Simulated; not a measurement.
**Response to strain in AlAs**

Consider AlAs in the zinc blende structure (space group F-43m, No. 216; a = 5.728 Å). Axes: x, y, z lie along the cube axes.

Strains are applied to the cell and any free atomic positions relax; under biaxial strain the out-of-plane vector relaxes too; under stress the whole cell relaxes.

Levels (PAW, earlier PAW set): PBE (420 eV, no spin-orbit coupling); r2SCAN (500 eV, scalar-relativistic without spin-orbit coupling).

The base cell above is that of PBE; each level relaxes its own structures.

Notes on the quantities. energy relative to the base: free energy F.

| case | energy relative to the base, PBE | energy relative to the base, r2SCAN |
|---|---|---|
| biaxial strain +1.20 %, plane normal [001], relaxed out of plane | +2.2 meV/atom | +2.4 meV/atom |
| isotropic strain −5.08 % | +136 meV/atom | … |
| isotropic strain −4.93 % | +127 meV/atom | +139 meV/atom |
| isotropic strain +1.63 % | +11 meV/atom | +12 meV/atom |
| isotropic strain +1.67 % | +12 meV/atom | … |
| isotropic strain +3.11 % | +39 meV/atom | +43 meV/atom |
| uniaxial strain ε_xx = −1.28 % | +1.3 meV/atom | +1.4 meV/atom |
| uniaxial strain ε_yy = −0.81 % | +0.5 meV/atom | … |
| tensor shear ε_yz = +2.77 % | +12 meV/atom | … |
| tensor shear ε_xy = +1.77 % | +4.7 meV/atom | +5.2 meV/atom |
| strain tensor (xx, yy, zz, yz, xz, xy) = (+2.45, −0.88, −0.45, +0.47, +0.14, +0.77) % | +4.5 meV/atom | … |
| uniaxial stress, 3 GPa tension along z | +8.2 meV/atom | … |

Problem. What belongs in the blanks?

Solution. 
- isotropic strain −5.08 %, energy relative to the base, r2SCAN: +148 meV/atom
- isotropic strain +1.67 %, energy relative to the base, r2SCAN: +13 meV/atom
- uniaxial strain ε_yy = −0.81 %, energy relative to the base, r2SCAN: +0.5 meV/atom
- tensor shear ε_yz = +2.77 %, energy relative to the base, r2SCAN: +13 meV/atom
- strain tensor (xx, yy, zz, yz, xz, xy) = (+2.45, −0.88, −0.45, +0.47, +0.14, +0.77) %, energy relative to the base, r2SCAN: +5.0 meV/atom
- uniaxial stress, 3 GPa tension along z, energy relative to the base, r2SCAN: +7.1 meV/atom

The two levels differ by at most about 13 meV/atom. They put the cases in the same order.

Stability under load was not tested beyond the relaxation.
